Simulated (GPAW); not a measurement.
A zone-centre phonon calculation of MgO (Fm-3m, 2 atoms in the cell) with GPAW.

Method: PBE, GPAW PAW datasets PBE (gpaw-data 1.0.1) (plane waves; GPAW).

```
CELL_PARAMETERS angstrom
      0.00000     2.09869     2.09869
      2.09869     0.00000     2.09869
      2.09869     2.09869     0.00000
ATOMIC_POSITIONS crystal
  Mg 0.00000 0.00000 0.00000
  O  0.50000 0.50000 0.50000
```

Reference input (self-consistent single point, DFT PBE, plane waves, GPAW PAW datasets PBE (gpaw-data 1.0.1)): mode = pw; ecut = 950 eV; xc = PBE; kpts = 8 8 8; mesh shift (steps) = 0 0 0; occupations.name = fermi-dirac; occupations.width = 0.02 eV; nbands = -4; convergence.density = 1e-05 e/electron; convergence.bands = -2; symmetry.symmorphic = false; symmetry.tolerance = 0.0005. This run's input differs from it in these lines:

```diff
@@ -2,2 +2,3 @@
 from ase.units import GPa
+from ase.vibrations import Vibrations
 from gpaw import GPAW, PW, FermiDirac
@@ -14,7 +15,7 @@
             xc='PBE',
-            kpts={'size': (8, 8, 8), 'gamma': True},
-            occupations=FermiDirac(0.02),
+            kpts=(7, 7, 7),
+            occupations=FermiDirac(0.0),
             nbands=-4,
             convergence={'density': 1e-05, 'bands': -2},
-            symmetry={'symmorphic': False, 'tolerance': 0.0005},
+            symmetry={'point_group': False},
             maxiter=100,
@@ -32 +33,6 @@
 
+vib = Vibrations(atoms, delta=0.02)
+vib.run()
+vib.summary()
+frequencies = vib.get_frequencies()
+
```

Output (repeated stretches shortened):

```
     iter     time        total  log10-change:
                         energy   eigst   dens
iter:   1 --:--:--   -13.468112   +1.22
iter:   2 --:--:--   -13.144905   +0.49  -1.02
iter:   3 --:--:--   -12.238453   -0.33  -1.08
iter:   4 --:--:--   -12.424622   -0.68  -1.38
iter:   5 --:--:--   -12.198035   -1.26  -1.47
iter:   6 --:--:--   -12.200852   -2.48  -2.12
iter:   7 --:--:--   -12.205749c  -2.98  -2.50
iter:   8 --:--:--   -12.198936c  -1.52  -2.24
iter:   9 --:--:--   -12.198883c  -4.20  -3.25
iter:  10 --:--:--   -12.198870c  -5.20  -3.30
iter:  11 --:--:--   -12.198849c  -5.18  -3.53
iter:  12 --:--:--   -12.198849c  -6.22  -4.76
iter:  13 --:--:--   -12.198849c  -0.75  -4.90
iter:  14 --:--:--   -12.198849c  -1.74  -4.93
iter:  15 --:--:--   -12.198849c  -2.50  -4.95
iter:  16 --:--:--   -12.198849c  -3.00  -5.27c
iter:  17 --:--:--   -12.198849c  -3.85  -5.35c
iter:  18 --:--:--   -12.198849c  -4.45  -5.13c
iter:  19 --:--:--   -12.198849c  -5.00  -6.47c
iter:  20 --:--:--   -12.198849c  -6.47  -6.62c
iter:  21 --:--:--   -12.198849c  -7.34  -6.51c
iter:  22 --:--:--   -12.198849c  -8.31c -6.52c
Converged after 22 iterations.

Dipole moment: (-0.000000, 0.000000, -0.000000) |e|*Ang

Energy contributions relative to reference atoms: (reference = -7490.497190)

Kinetic:        +13.148310
Potential:      -11.130723
External:        +0.000000
XC:             -14.409381
Entropy (-ST):   +0.000000
Local:           +0.192945
SIC:             +0.000000
--------------------------
Free energy:    -12.198849
Extrapolated:   -12.198849

Showing only first 2 kpts
 Kpt  Band  Eigenvalues  Occupancy
  0     6      4.98816    2.00000
  0     7      4.98816    2.00000
  0     8      9.85900    0.00000
  0     9     20.87922    0.00000

  1     6      4.85461    2.00000
  1     7      4.85461    2.00000
  1     8     10.98403    0.00000
  1     9     18.89794    0.00000

Fermi level: 7.42358

Gap: 4.871 eV
Transition (v -> c):
   [... lines left out ...]
Atomic positions and initial magnetic moments
Free energy:    -12.197676
Fermi level: 7.42312
Gap: 4.871 eV
Atomic positions and initial magnetic moments
Free energy:    -12.197676
Fermi level: 7.42312
Gap: 4.871 eV
Atomic positions and initial magnetic moments
Free energy:    -12.197676
   [... lines left out ...]
No difference between direct/indirect transitions

Forces in eV/Ang:
  0 Mg    0.00000   -0.00000    0.11764
  1 O    -0.00002   -0.00002   -0.11780

---------------------
  #    meV     cm^-1
---------------------
  0    0.6       5.2
  1    3.3      26.8
  2    3.4      27.1
  3   50.5     407.2
  4   50.6     408.0
  5   50.6     408.2
---------------------
Zero-point energy: 0.080 eV
```

The first self-consistent cycle, with the atoms undisplaced, converged in 22 iterations. GPAW prints stress with tension positive. 

Summary of the result:
- Zone-centre frequencies (cm⁻¹; negative means imaginary) = 5, 27, 27, 407, 408, 408

The three lowest are the acoustic modes, which should be exactly zero here: what is left of them is numerical error in the forces. The three highest are the optical modes without LO–TO splitting, so they give the transverse frequency only; the longitudinal mode of this polar crystal lies higher.

At this level the cell is under a compression of about 6.7 GPa, so the frequencies aren't those of the relaxed PBE crystal.

The starting cell has typed, rounded lattice constants, without a prior relaxation at this level. Its lattice was rescaled by up to half a per cent. The log's line on a gap gives a spacing of levels on this mesh, which the program prints for metals too.

Cost on one core of a shared machine: roughly 7 min.
